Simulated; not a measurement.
# SnSe (Cmcm, No. 63, 4 atoms in the cell; start mp-2168; a measured phase of this formula has another space group): equilibrium volume per atom by level of theory

No measured value is used here.

```
level (code)           value (Å³/atom)
---------------------  ---------------
LDA                     24.80
PBE                     27.73
PBE-D3(BJ)              25.86
r²SCAN+rVV10            26.46
HSE06                   27.05
```

LDA, PBE, PBE-D3(BJ), r²SCAN+rVV10, HSE06: the relaxation could not lower the start's symmetry, so the cell can be a saddle point above a distorted one. PBE-D3(BJ): a distance lies near a switch of the dispersion term, which can move the cell. K meshes differ between the levels. The program's density-functional and Hartree–Fock values are scalar-relativistic unless marked +SOC, with PAW data made under PBE.

A start named mp-… is a Materials Project structure, which need not be a measured phase.

The program is an electronic-structure code.
